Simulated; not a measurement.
The reference is CdI$_{2}$ in the CdI2 type structure (space group P-3m1, No. 164; layered, stacked along the Cartesian z axis).

```
CELL_PARAMETERS angstrom
      4.15259     0.00000     0.00000
     -2.07629     3.59624     0.00000
      0.00000     0.00000     6.55351
ATOMIC_POSITIONS crystal
  Cd 0.00000 0.00000 0.00000
  I  0.66667 0.33333 0.26115
  I  0.33333 0.66667 0.73885
```

Cartesian axes are those of the cell as printed.

Level of theory: PBEsol-D3(BJ) (PAW, scalar-relativistic without spin-orbit coupling), earlier PAW set.

One thing is altered: the cell is stretched by 2.33 % along z with no lateral relaxation, atoms relaxed at fixed cell.

### Question
Predict the stress tensor and what it implies for the stiffness.

### Answer
Stress of the strained cell less that of the base (GPa, compression positive):
```
  -0.27    0.00    0.00
   0.00   -0.27    0.00
   0.00    0.00   -0.66
```

Then −Δσ_ii/ε with ε = 0.0233 gives secant stiffness values (nonlinear terms included at this strain): C33 ≈ 28 GPa, C13 ≈ 12 GPa and C23 ≈ 12 GPa.

Whether these cells are dynamically stable was not tested.
